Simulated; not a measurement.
**Mg under a change: Mg → Al**

The parent structure is Mg in the hcp (Mg type) structure (space group P6_3/mmc, No. 194; a = 3.1663 Å, c = 5.1882 Å).

Perturbation: every Mg is replaced by Al, then cell and atoms are relaxed.

Method: plane-wave PAW DFT at the PBEsol level (unnamed code 420 eV), no SOC, earlier PAW set. Settings: 19×19×10 k-points, 0.05 eV Fermi–Dirac smearing, for the changed cell.

The volume per atom decreases by 6.207 Å³ to 16.32 Å³ and the density increases by 0.954 g/cm³ to 2.75 g/cm³. The lattice parameter a falls by 0.339 Å to 2.827 Å. The c/a ratio comes out as 1.639 for Mg and 1.667 for Al, but in both metals it still shifts with the k-mesh by at least as much as the two differ, so these runs don't settle whether it rises. The space group remains P6_3/mmc (No. 194) and the shortest interatomic distance decreases by 0.339 Å (3.166 Å → 2.827 Å). The band gap stays zero.

Final structure:

```
CELL_PARAMETERS angstrom
      2.82729     0.00000     0.00000
     -1.41365     2.44851     0.00000
      0.00000     0.00000     4.71380
ATOMIC_POSITIONS crystal
  Al 0.33333 0.66667 0.75000
  Al 0.66667 0.33333 0.25000
```

Cost of the whole job for the changed cell (relaxation, final SCF and bands): about 80 core-seconds (a rough figure).

Whether these cells are dynamically stable was not tested. For Al in this form, whether it has been made was not checked. This is not the structure that Al has at room temperature and ambient pressure.
